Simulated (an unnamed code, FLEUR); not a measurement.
A FLEUR input for a self-consistent single point of ZnO (P6_3mc, 4 atoms in the cell) (DFT, PBE, all-electron FLAPW (FLEUR), scalar-relativistic valence):

Input of the input generator:

```
ZnO crystal
&input film=f /
1.0000000000 0.0000001123 0.0000000000
-0.5000000973 0.8660253476 0.0000000000
0.0000000000 0.0000000000 1.6130665386
5.9953499058
1.0 1.0 1.0

4
30 0.6666666667 0.3333333333 0.5005900000
30 0.3333333333 0.6666666667 0.0005900000
8 0.6666666667 0.3333333333 0.8797200000
8 0.3333333333 0.6666666667 0.3797200000

&comp jspins=1 /
&kpt div1=6 div2=6 div3=4 gamma=t /
&end /
```

```xml
<?xml version="1.0" encoding="UTF-8" standalone="no"?>
<fleurInput fleurInputVersion="0.39">
   <comment>
      ZnO crystal                                                                                         
   </comment>
   <calculationSetup>
      <cutoffs Kmax="4.7" Gmax="14.1" GmaxXC="14.1" numbands="0"/>
      <scfLoop itmax="60" minDistance="0.00001" maxIterBroyd="25" imix="Anderson" alpha="0.05" precondParam="0.0" spinf="2.0"/>
      <coreElectrons ctail="T" frcor="F" kcrel="0" coretail_lmax="0"/>
      <xcFunctional name="pbe" relativisticCorrections="F"/>
      <magnetism jspins="1"/>
      <soc l_soc="F" theta="0.0" phi="0.0" spav="F"/>
      <expertModes spex="0" secvar="F"/>
      <geometryOptimization l_f="T" forcealpha="1.0" forcemix="BFGS" epsdisp="0.00001" epsforce="0.00001"/>
      <ldaU l_linMix="F" mixParam="0.05" spinf="1.0"/>
   </calculationSetup>
   <cell>
      <bzIntegration valenceElectrons="36.0" mode="hist" fermiSmearingEnergy="0.00036749">
         <kPointListSelection listName="default-1"/>
         <!-- k-points included here -->
         <xi:include xmlns:xi="http://www.w3.org/2001/XInclude" href="kpts.xml"> </xi:include>
      </bzIntegration>
      <!-- symmetry operations included here -->
      <xi:include xmlns:xi="http://www.w3.org/2001/XInclude" href="sym.xml"> </xi:include>
      <bulkLattice scale="1.0">
         <bravaisMatrix>
            <row-1>    5.9953499058000004     0.0000006732777944     0.0000000000000000</row-1>
            <row-2>   -2.9976755362475456     5.1921249861540728     0.0000000000000000</row-2>
            <row-3>    0.0000000000000000     0.0000000000000000     9.6708983202446426</row-3>
         </bravaisMatrix>
      </bulkLattice>
   </cell>
   <atomSpecies>
      <species name="Zinc (Zn)" element="Zn" atomicNumber="30">
         <mtSphere radius="2.22" gridPoints="767" logIncrement="0.016"/>
         <atomicCutoffs lmax="8" lnonsphr="6"/>
         <electronConfig flipSpins="F">
            <coreConfig>(1s1/2) (2s1/2) (2p1/2) (2p3/2) (3s1/2) (3p1/2) (3p3/2)</coreConfig>
            <valenceConfig>(4s1/2) (3d3/2) (3d5/2)</valenceConfig>
         </electronConfig>
         <energyParameters s="4" p="4" d="3" f="4"/>
         <lo type="HELO" l="2" n="4" eDeriv="0"/>
      </species>
      <species name="Oxygen (O)" element="O" atomicNumber="8">
         <mtSphere radius="1.25" gridPoints="433" logIncrement="0.024"/>
         <atomicCutoffs lmax="6" lnonsphr="4"/>
         <electronConfig flipSpins="F">
            <coreConfig>(1s1/2)</coreConfig>
            <valenceConfig>(2s1/2) (2p1/2) (2p3/2)</valenceConfig>
            <stateOccupation state="(2p1/2)" spinUp="0.6666666666667" spinDown="0.6666666666667"/>
            <stateOccupation state="(2p3/2)" spinUp="1.3333333333333" spinDown="1.3333333333333"/>
         </electronConfig>
         <energyParameters s="2" p="2" d="3" f="4"/>
      </species>
   </atomSpecies>
   <atomGroups>
      <atomGroup species="Zinc (Zn)">
         <relPos label="                   1">-1.000/3.000 1.000/3.000 -.4994100000</relPos>
         <relPos label="                   2">1.000/3.000 -1.000/3.000 .0005900000</relPos>
         <force calculate="T" relaxXYZ="TTT"/>
      </atomGroup>
      <atomGroup species="Oxygen (O)">
         <relPos label="                   3">-1.000/3.000 1.000/3.000 -.1202800000</relPos>
         <relPos label="                   4">1.000/3.000 -1.000/3.000 .3797200000</relPos>
         <force calculate="T" relaxXYZ="TTT"/>
      </atomGroup>
   </atomGroups>
   <output dos="F" band="F" slice="F">
      <checks vchk="F" cdinf="F"/>
      <bandDOS minEnergy="-.5*Htr" maxEnergy="0.5*Htr" sigma="0.015" storeEVData="T"/>
      <vacuumDOS vacdos="F" integ="F" star="F" nstars="0" locx1="0.0" locy1="0.0" locx2="0.0" locy2="0.0" nstm="0" tworkf="0.0"/>
      <unfoldingBand unfoldBand="F" supercellX="1" supercellY="1" supercellZ="1"/>
      <plotting iplot="0" polar="F">
         <plot TwoD="T" vec1="  1.0  0.0  0.0" vec2="  0.0  1.0  0.0" vec3="  0.0  0.0  1.0" zero="  0.0  0.0  0.0" file="plot"/>
      </plotting>
      <chargeDensitySlicing numkpt="0" minEigenval="0.0" maxEigenval="0.0" nnne="0" pallst="F"/>
      <specialOutput eonly="F"/>
      <magneticCircularDichroism mcd="F" energyLo="-10.0" energyUp="0.0"/>
   </output>
  <!-- We include the file relax.xml here to enable relaxations (see documentation) -->
  <xi:include xmlns:xi="http://www.w3.org/2001/XInclude" href="relax.xml"> <xi:fallback/> </xi:include>
</fleurInput>
```

Q: Write the same calculation as an input for the unnamed code.

A: One input that does it (others would too):

Unnamed-code input:
```yaml
# ZnO
crystal:
  lattice:
    - [3.172603, 0.000000, 0.000000]
    - [-1.586302, 2.747554, 0.000000]
    - [0.000000, 0.000000, 5.117619]
  atoms:
    - { symbol: Zn, position_ang: [1.586303, 0.915850, 2.561829] }
    - { symbol: Zn, position_ang: [-0.000002, 1.831704, 0.003019] }
    - { symbol: O, position_ang: [1.586303, 0.915850, 4.502072] }
    - { symbol: O, position_ang: [-0.000002, 1.831704, 1.943262] }
kpoints:
  mp_grid: { grid: [6, 6, 4] }
hamiltonian:
  xc: pbe
  pseudopotentials: { paw: { folder: ./paw }, kind: paw }
scf:
  occupations: { method: fermi_dirac, width: 0.0007 Ry }
output:
  forces: true
  eigenvalues: true
  stress: true
```

Basis settings and potentials, where a program has them, do not carry over. This input uses DFT, PBE, plane waves, PAW files. The width in Ry is rounded to four decimals. Both were run: gap on the mesh 0.908 eV in FLEUR and 0.881 in the unnamed code.

On FLEUR: the starting cell comes from a database of computed structures (which also holds hypothetical and non-ambient phases and stackings), without a prior relaxation at this level. For this run, on top of that: lattice scaled by 0.98. Values depend on the basis (sphere radii, cutoffs, local orbitals), which need not be converged.

On the unnamed code: the starting cell comes from a database of computed structures (which also holds hypothetical and non-ambient phases and stackings), without a prior relaxation at this level. For this run, on top of that: lattice scaled by 0.98. With a pressure of about 16 GPa the cell is away from its equilibrium volume at this level.
